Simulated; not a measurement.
This concerns the energy change from cell B to cell A (net 2 B added, other atoms rearranged, in a slab with a 1×1 surface cell). Reaction: cell B + MgB2 (P6/mmm) → cell A + Mg (hcp). Negative: the products are lower in energy.

Cell A: a stack of composition C6HB8Mg4Si6 built on MgB2 (P6/mmm) (0001), with 12 atoms on that crystal's sites, 25 atoms, hexagonal cell of 3.08 Å (8.2 Å²), symmetry P3m1, 28.7 Å thick under 16 Å of vacuum, in-plane vectors held at the crystal's, which may strain the added film; planes from bottom to top: H | C | Si | C | Si | C | Si | C | … | Si | B2 | Mg | B2 | Mg | B2 | Mg | B2 | Mg, its two faces unlike (dipole correction applied); spin state with PBE: no moments, k-point mesh 11×11×1.
```xyz
25
Lattice="3.0775 0.0000 0.0000 -1.5387 2.6652 0.0000 0.0000 0.0000 44.6324" Properties=species:S:1:pos:R:3 pbc="T T T"
Si     0.0000     1.7768    12.1890
Si     1.5387     0.8884    19.7902
Si     1.5387     0.8884    14.7197
Si     0.0000     1.7768    22.3512
Si    -1.5387     2.6652    17.2553
Si     0.0000     0.0000     9.6515
C      0.0000     0.0000    11.5511
C     -1.5387     2.6652    19.1555
C      0.0000     1.7768    14.0830
C      1.5387     0.8884    21.6862
C      1.5387     0.8884    16.6143
C      0.0000     1.7768     9.0457
H      0.0000     1.7768     7.9408
Mg     3.0775     0.0000    26.1628
B      1.5387     0.8884    24.4670
B      0.0000     1.7768    24.4258
Mg     3.0775     0.0000    29.6792
B      1.5387     0.8884    27.8949
B      0.0000     1.7768    27.9236
Mg     1.5387     2.6652    33.1724
B      1.5387     0.8884    31.4417
B      0.0000     1.7768    31.4277
Mg     1.5387     2.6652    36.6205
B      1.5387     0.8884    34.9400
B      0.0000     1.7768    34.9505
```

Cell B: a stack of composition C6HB6Mg4Si6 built on MgB2 (P6/mmm) (0001), with 10 atoms on that crystal's sites, 23 atoms, hexagonal cell of 3.08 Å (8.2 Å²), symmetry P3m1, 27.3 Å thick under 16 Å of vacuum, in-plane vectors held at the crystal's, which may strain the added film; planes from bottom to top: H | C | Si | C | Si | C | Si | C | … | C | Si | Mg | B2 | Mg | B2 | Mg | B2 | Mg, its two faces unlike (dipole correction applied); spin state with PBE: no moments, k-point mesh 11×11×1.
```yaml
crystal:
  lattice:
    - [3.07746, 0.00000, 0.00000]
    - [-1.53873, 2.66516, 0.00000]
    - [0.00000, 0.00000, 42.98271]
  atoms:
    - { symbol: Si, position: [0.33333, 0.66667, 0.28088] }
    - { symbol: Si, position: [0.66667, 0.33333, 0.45771] }
    - { symbol: Si, position: [0.66667, 0.33333, 0.33976] }
    - { symbol: Si, position: [0.33333, 0.66667, 0.51727] }
    - { symbol: Si, position: [0.00000, 0.00000, 0.39876] }
    - { symbol: Si, position: [0.00000, 0.00000, 0.22184] }
    - { symbol: C, position: [0.00000, 0.00000, 0.26604] }
    - { symbol: C, position: [0.00000, 0.00000, 0.44297] }
    - { symbol: C, position: [0.33333, 0.66667, 0.32494] }
    - { symbol: C, position: [0.66667, 0.33333, 0.50178] }
    - { symbol: C, position: [0.66667, 0.33333, 0.38384] }
    - { symbol: C, position: [0.33333, 0.66667, 0.20775] }
    - { symbol: H, position: [0.33333, 0.66667, 0.18204] }
    - { symbol: Mg, position: [0.00000, 0.00000, 0.57352] }
    - { symbol: Mg, position: [0.00000, 0.00000, 0.65575] }
    - { symbol: B, position: [0.66667, 0.33333, 0.61428] }
    - { symbol: B, position: [0.33333, 0.66667, 0.61452] }
    - { symbol: Mg, position: [0.00000, 0.00000, 0.73707] }
    - { symbol: B, position: [0.66667, 0.33333, 0.69679] }
    - { symbol: B, position: [0.33333, 0.66667, 0.69651] }
    - { symbol: Mg, position: [0.00000, 0.00000, 0.81734] }
    - { symbol: B, position: [0.66667, 0.33333, 0.77822] }
    - { symbol: B, position: [0.33333, 0.66667, 0.77848] }
```

Reference: Mg (hcp, P6₃/mmc), 2 atoms in the cell, k-point mesh 24×24×12 on the run's own vectors. Conventional cell: a = b = 3.195 Å, c = 5.197 Å, α = β = 90.00°, γ = 120.00°.

Reference: MgB2 (P6/mmm), 3 atoms in the cell, a perfect crystal on lattice vectors that match the other cells', k-point mesh 11×11×8 on the run's own vectors.

Plane-wave PAW calculations with the program, its default PAW set, cutoff 420 eV, 500 eV for r2SCAN. The structures are at rest with PBE, within the held lattices; other levels are single points on them. Neutral cells; Fermi-Dirac smearing of at most 0.10 eV in the solids, energies taken to zero width. The lattices are those relaxed with PBE or held as stated, so at other levels the solids can be strained, which adds to the spread. Larger cells are relaxed from a start prepared with the learned potential CHGNet till forces fall under 0.03 eV/Å, which some starts already meet. A dispersion term (D3(BJ), or D4 for r2SCAN) was computed beside these levels and is taken off wherever the name lacks it. No zero-point or thermal terms. The structures are the rest points that the relaxations reached, not proven lowest. Values are for these cell sizes. Cell A has symmetry P3m1 and got no random move, so less symmetric positions, which may lie lower, weren't tried. Cell B has symmetry P3m1 and got no random move, so less symmetric positions, which may lie lower, weren't tried.

Problem. What is the computed value (r2SCAN)?

Solution. 0.44 eV, for cell B + MgB2 (P6/mmm) → cell A + Mg (hcp).

Problem. List the value at the remaining levels and say how far they part.

Solution. 
```
Functional  value (eV)  less r2SCAN
----------  ----------  -----------
PBE               0.42        -0.02
```

The levels span only 0.02 eV, too little to tell them apart.
